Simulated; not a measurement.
Adsorption energy and surface dipole of Cl on the 1x1 (0001) surface of W2C (cut with top plane 3 W), one in a 1x1 cell, started at the site 'hollow W-W-W over C at depth 3.5 Å', worked from the runs' numbers; total energies count from the potentials' own zero.

Host crystal: W2C, a metal or without a clear band gap (PBE).

Level of theory: PBE (plane waves to 420 eV, PAW).

Model: 18-atom slab, 7.0 Å thick at the start under the adsorbate (thin: gaps and levels are the slab's own), 6x6x1 mesh, Fermi-Dirac 0.1 eV, dipole correction, 8 atoms held, the rest relaxed; symmetry of the start imposed; no spin, no spin-orbit, no U, no dispersion correction. At the end it is bonded to 3 W. In PBE it is, or lies within 0.03 eV of, the lowest of the starts that converged.

| quantity | value |
|---|---|
| slab with the adsorbate | -126946.049 eV |
| clean slab, same cell and mesh | -125863.580 eV |
| reference, ½ Cl2(g) | -1079.444 eV |
| area of the cell | 23.80 Å² |
| change of the step from the bottom to the top vacuum level | -0.660 eV |

Question: What is the adsorption energy against this reference?

Answer: E(slab + adsorbate) − E(slab) − E(reference) = -3.03 eV, so in this state the adsorbate is more stable than in the reference, at a coverage of 4.20 a nm².

Question: What dipole does adsorption add to the slab along the outward normal (Helmholtz relation, ε₀ = 0.005526 e/(V·Å))?

Answer: p = −ε₀·A·ΔV = 0.087 e·Å = 0.42 D; its positive end points to the vacuum, which lowers the vacuum level.
